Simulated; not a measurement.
Base system: Be in the hcp (Mg type) structure (space group P6_3/mmc, No. 194; a = 2.2637 Å, c = 3.5639 Å).

Structures relaxed with Kohn–Sham DFT with the r2SCAN functional, run with PAW and 500 eV plane waves, without spin-orbit coupling.

Base:

Simulated powder pattern, Cu Kα1, λ = 1.54056 Å (kinematic, ideal powder, no thermal factors, no anomalous dispersion; the 8 strongest lines at most, above 2 %, up to 2θ = 90°):

| 2θ (°) | I/Imax (%) | hkl |
|---|---|---|
| 46.27 | 26 | (100) |
| 51.22 | 25 | (002) |
| 53.29 | 100 | (101) |
| 71.49 | 14 | (102) |
| 85.77 | 19 | (110) |

Modification: Sr replaces 37.5 % of the Be, ordered in a cell of 8 atoms (starting symmetry Pmm2) and fully relaxed.

Starting cell:

```yaml
crystal:
  lattice:
    - [0.00000, 0.00000, -5.32372]
    - [0.00000, -5.85697, 0.00000]
    - [-6.76304, 0.00000, 0.00000]
  atoms:
    - { symbol: Sr, position: [0.25000, 0.66667, 0.00000] }
    - { symbol: Be, position: [0.25000, 0.66667, 0.50000] }
    - { symbol: Sr, position: [0.25000, 0.16667, 0.75000] }
    - { symbol: Sr, position: [0.25000, 0.16667, 0.25000] }
    - { symbol: Be, position: [0.75000, 0.83333, 0.75000] }
    - { symbol: Be, position: [0.75000, 0.83333, 0.25000] }
    - { symbol: Be, position: [0.75000, 0.33333, 0.50000] }
    - { symbol: Be, position: [0.75000, 0.33333, 0.00000] }
```

After the change:

Simulated powder pattern, Cu Kα1, λ = 1.54056 Å (kinematic, ideal powder, no thermal factors, no anomalous dispersion; the 8 strongest lines at most, above 2 %, up to 2θ = 90°):

```tsv
2θ (°)	I/Imax (%)	hkl
18.72	38	(011)
22.89	77	(100)
27.49	54	(002)
29.19	95	(021)
29.73	40	(111)
36.07	60	(102)
37.41	100	(121)
56.08	30	(221)
```

The indices refer to each structure's own conventional cell; one index is shown for lines that coincide. The space group is now Pmm2 (No. 25).

Each cell is one ordered arrangement of few atoms, which overstates ordering effects compared with a random alloy. No phonon test of stability was made. Under x(Sr) = 0.375, 8 atoms, Pmm2 the cell changed shape so far that it is another structure.
